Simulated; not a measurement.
Slab thickness and the (110) surface of silicon: the same face, mesh and vacuum. All atoms are relaxed, but within the symmetry of the ideal 1×1 cut, so the two atoms of each surface layer stay level. The real surface lowers its energy by buckling and reconstructing, which these slabs leave out.

Calculation: PBE (plane waves to 420 eV, PAW).

| atoms | thickness (Å) | γ (J/m²) | ionisation potential, top face (eV) | rough cost |
|---|---|---|---|---|
| 8 | 5.4 | ? | ? | very roughly 40 core-seconds |
| 10 | 7.5 | ? | ? | roughly 50 core-seconds |
| 12 | 9.2 | 1.74 | 4.98 | around 80 core-seconds (rough) |
| 14 | 11.2 | 1.75 | 4.99 | around 2.4 core-minutes (rough) |
| 16 | 13.1 | 1.75 | 4.98 | about 110 core-seconds (a rough figure) |
| 18 | 15.1 | 1.76 | 5.00 | about 2.3 core-minutes (a rough figure) |
| 22 | 18.9 | 1.76 | ? | around 3 core-minutes (rough) |

### Question
What belongs in the gaps?

### Answer

- 8, γ (J/m²): 1.69
- 8, ionisation potential, top face (eV): 5.01
- 10, γ (J/m²): 1.71
- 10, ionisation potential, top face (eV): 4.95
- 22, ionisation potential, top face (eV): 5.02
